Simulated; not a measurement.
## PBE against r2SCAN: BaTiO3, uniaxial strain ε_xx = +0.86 %

Start from BaTiO3 (space group P4mm, No. 99; a = 3.985 Å, c = 4.204 Å). Axes: x, y, z lie along a, b, c of the conventional cell.

(Cell as relaxed with PBE.)

Levels (PAW, earlier PAW set): PBE (420 eV, scalar-relativistic without spin-orbit coupling); r2SCAN (500 eV, no SOC).

Each level relaxes its own structure.

```csv
base,PBE,r2SCAN
volume per atom,13.35 Å³,12.98 Å³
lattice parameter a,3.985 Å,3.973 Å
band gap,1.85 eV,2.23 eV
```

Modification: the cell is stretched by 0.86 % along x with no lateral relaxation; the atoms relax in the strained cell.

| quantity | PBE | r2SCAN |
|---|---|---|
| energy relative to the base (free energy F) | +0.8 meV/atom | [?] |
| band gap | 1.83 eV | [?] |
| pressure (mean of the normal stresses, compression positive) | -1.22 GPa | [?] |
| shortest interatomic distance | 1.809 Å | [?] |

Question: Given the PBE results, estimate those of r2SCAN.

Answer: 
- energy relative to the base (free energy F), r2SCAN: +0.9 meV/atom
- band gap, r2SCAN: 2.22 eV
- pressure (mean of the normal stresses, compression positive), r2SCAN: -1.38 GPa
- shortest interatomic distance, r2SCAN: 1.819 Å

PBE's band gap lies 0.382 eV below r2SCAN's; PBE's pressure lies 0.16 GPa above r2SCAN's; PBE's shortest interatomic distance lies 0.010 Å below r2SCAN's (0.6 %). Neither level is exact; r2SCAN is the comparison here, not a measurement.

Whether these cells are dynamically stable was not tested. All final runs are without spin polarisation.
